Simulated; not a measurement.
Start of a relaxation of bcc Mo (1 1 0) on zinc-blende BN (1 1 0) (film strained to the substrate, started from cuts of the bulks and a machine-learned relaxation; slabs B36N36 and Mo20, which can lie off the formulas), prepared with a machine-learned potential:

```
CELL_PARAMETERS angstrom
      6.27840     0.00000     0.05027
      0.00000     4.43950    -0.02644
      0.91639     1.19378    27.26535
ATOMIC_POSITIONS crystal
  B  0.08618 0.87346 0.08473
  B  0.41872 0.53915 0.08460
  B  0.75254 0.20681 0.08544
  B  0.10333 0.40013 0.04011
  B  0.43458 0.06396 0.03992
  B  0.77158 0.73430 0.04127
  B  0.73375 0.18831 0.17991
  B  0.06704 0.85522 0.17968
  B  0.40046 0.52167 0.17961
  B  0.74350 0.69897 0.13297
  B  0.07703 0.36610 0.13263
  B  0.41046 0.03165 0.13257
  B  0.38191 0.50196 0.27366
  B  0.71519 0.16857 0.27364
  B  0.04856 0.83548 0.27356
  B  0.39117 0.01189 0.22664
  B  0.72448 0.67861 0.22672
  B  0.05798 0.34549 0.22659
  B  0.03008 0.81566 0.36743
  B  0.36342 0.48193 0.36777
  B  0.69666 0.14858 0.36740
  B  0.03945 0.32541 0.32046
  B  0.37258 0.99191 0.32067
  B  0.70595 0.65861 0.32057
  B  0.67813 0.12934 0.46090
  B  0.01132 0.79687 0.46114
  B  0.34441 0.46293 0.46224
  B  0.68716 0.63850 0.41440
  B  0.02089 0.30538 0.41420
  B  0.35368 0.97209 0.41474
  B  0.32842 0.45394 0.55749
  B  0.66667 0.12588 0.55193
  B  0.00154 0.79585 0.55278
  B  0.33190 0.95137 0.51013
  B  0.66625 0.61724 0.50916
  B  0.00201 0.28624 0.50848
  N  0.34130 0.37278 0.03849
  N  0.67418 0.04059 0.04111
  N  0.00904 0.71171 0.03943
  N  0.00223 0.20608 0.08475
  N  0.33518 0.87074 0.08465
  N  0.66814 0.53775 0.08487
  N  0.99322 0.69880 0.13255
  N  0.32687 0.36480 0.13226
  N  0.66004 0.03171 0.13299
  N  0.65039 0.52181 0.17961
  N  0.98404 0.18894 0.17946
  N  0.31714 0.85507 0.17941
  N  0.64105 0.01165 0.22676
  N  0.97439 0.67862 0.22659
  N  0.30786 0.34510 0.22656
  N  0.29846 0.83518 0.27360
  N  0.63174 0.50174 0.27362
  N  0.96518 0.16870 0.27348
  N  0.28937 0.32512 0.32072
  N  0.62246 0.99159 0.32060
  N  0.95590 0.65860 0.32052
  N  0.94667 0.14868 0.36731
  N  0.27992 0.81517 0.36775
  N  0.61325 0.48158 0.36757
  N  0.93717 0.63899 0.41448
  N  0.27092 0.30553 0.41504
  N  0.60377 0.97166 0.41448
  N  0.59447 0.46182 0.46162
  N  0.92810 0.12987 0.46094
  N  0.26051 0.79605 0.46208
  N  0.58158 0.94844 0.50888
  N  0.91630 0.61702 0.50907
  N  0.24993 0.28595 0.51023
  N  0.23821 0.77609 0.55655
  N  0.57151 0.43244 0.55493
  N  0.90209 0.10185 0.55232
  Mo 0.07168 0.59155 0.63040
  Mo 0.30919 0.09374 0.62942
  Mo 0.55730 0.59774 0.63149
  Mo 0.80526 0.09876 0.63108
  Mo 0.03926 0.08512 0.71264
  Mo 0.28879 0.58581 0.71321
  Mo 0.53778 0.08748 0.71319
  Mo 0.78939 0.58678 0.71307
  Mo 0.01703 0.57328 0.79637
  Mo 0.26696 0.07357 0.79654
  Mo 0.51734 0.57362 0.79639
  Mo 0.76756 0.07355 0.79631
  Mo 0.99796 0.05980 0.87975
  Mo 0.24494 0.56120 0.88066
  Mo 0.49418 0.06018 0.88007
  Mo 0.74451 0.55990 0.87895
  Mo 0.97292 0.54710 0.96180
  Mo 0.23202 0.05607 0.96443
  Mo 0.47333 0.54565 0.96130
  Mo 0.73116 0.04499 0.96062
```

Method: PBE (plane waves to 420 eV, PAW). No spin–orbit coupling; the runs are not spin-polarised. Its k-point mesh 4×6×1, Fermi–Dirac width 0.05 eV.

Held fixed: cell quantities a, b, gamma; free forces relaxed under 0.04 eV/Å.

**Question.** What does it relax into, and how much energy is released?

**Answer.** The energy falls by 1.706 eV, and the end has space group P1.

```
CELL_PARAMETERS angstrom
      6.27705     0.00099     0.13951
      0.00069     4.43899    -0.07224
      1.30616     0.91081    26.98167
ATOMIC_POSITIONS crystal
  B  0.10696 0.85872 0.08261
  B  0.43963 0.51942 0.08260
  B  0.77389 0.19214 0.08280
  B  0.12396 0.37197 0.03767
  B  0.45987 0.02775 0.03760
  B  0.79097 0.70963 0.03772
  B  0.74329 0.17793 0.17815
  B  0.07659 0.84493 0.17803
  B  0.41021 0.51064 0.17802
  B  0.75785 0.68449 0.13050
  B  0.09130 0.35067 0.13065
  B  0.42516 0.01495 0.13068
  B  0.38116 0.50120 0.27315
  B  0.71443 0.16799 0.27318
  B  0.04777 0.83473 0.27316
  B  0.39561 0.00600 0.22565
  B  0.72892 0.67313 0.22559
  B  0.06226 0.33972 0.22563
  B  0.01890 0.82492 0.36826
  B  0.35226 0.49136 0.36825
  B  0.68556 0.15819 0.36822
  B  0.03332 0.32974 0.32070
  B  0.36666 0.99633 0.32074
  B  0.70001 0.66306 0.32066
  B  0.65690 0.14912 0.46318
  B  0.99034 0.81612 0.46329
  B  0.32377 0.48139 0.46333
  B  0.67114 0.65308 0.41567
  B  0.00434 0.31990 0.41579
  B  0.33779 0.98650 0.41591
  B  0.30385 0.47610 0.55689
  B  0.63282 0.15020 0.55586
  B  0.96527 0.82021 0.55583
  B  0.30931 0.97759 0.51139
  B  0.64379 0.64579 0.51078
  B  0.97671 0.31339 0.51135
  N  0.36764 0.34890 0.03515
  N  0.69981 0.02300 0.03865
  N  0.03614 0.69527 0.03593
  N  0.02188 0.18928 0.08295
  N  0.35446 0.84873 0.08279
  N  0.68807 0.51976 0.08219
  N  0.00764 0.68380 0.13035
  N  0.34137 0.34788 0.13034
  N  0.67461 0.01694 0.13079
  N  0.66001 0.51131 0.17793
  N  0.99342 0.17828 0.17809
  N  0.32662 0.84375 0.17804
  N  0.64555 0.00633 0.22567
  N  0.97889 0.67308 0.22556
  N  0.31231 0.33931 0.22556
  N  0.29776 0.83450 0.27315
  N  0.63115 0.50133 0.27308
  N  0.96448 0.16807 0.27313
  N  0.28334 0.32964 0.32067
  N  0.61664 0.99636 0.32068
  N  0.95002 0.66310 0.32067
  N  0.93555 0.15821 0.36818
  N  0.26887 0.82468 0.36829
  N  0.60228 0.49146 0.36811
  N  0.92114 0.65333 0.41579
  N  0.25441 0.31963 0.41580
  N  0.58764 0.98636 0.41577
  N  0.57375 0.48179 0.46299
  N  0.90671 0.14888 0.46320
  N  0.23972 0.81439 0.46362
  N  0.55650 0.97358 0.51113
  N  0.89216 0.64245 0.51123
  N  0.22493 0.30800 0.51117
  N  0.20955 0.80195 0.55923
  N  0.54582 0.46968 0.55593
  N  0.87353 0.13379 0.55561
  Mo 0.09109 0.58058 0.63089
  Mo 0.31441 0.08133 0.62833
  Mo 0.58338 0.58966 0.63170
  Mo 0.82457 0.07594 0.63306
  Mo 0.05540 0.07361 0.71319
  Mo 0.30717 0.57326 0.71269
  Mo 0.55231 0.07696 0.71395
  Mo 0.80417 0.57389 0.71486
  Mo 0.02913 0.56409 0.79684
  Mo 0.27802 0.06577 0.79713
  Mo 0.52880 0.56593 0.79746
  Mo 0.77855 0.06505 0.79702
  Mo 0.00389 0.05560 0.88033
  Mo 0.25564 0.55413 0.88177
  Mo 0.50274 0.05688 0.88056
  Mo 0.75290 0.55764 0.87944
  Mo 0.98520 0.54081 0.96112
  Mo 0.21987 0.04504 0.96882
  Mo 0.47740 0.55467 0.96213
  Mo 0.72853 0.04697 0.96085
```
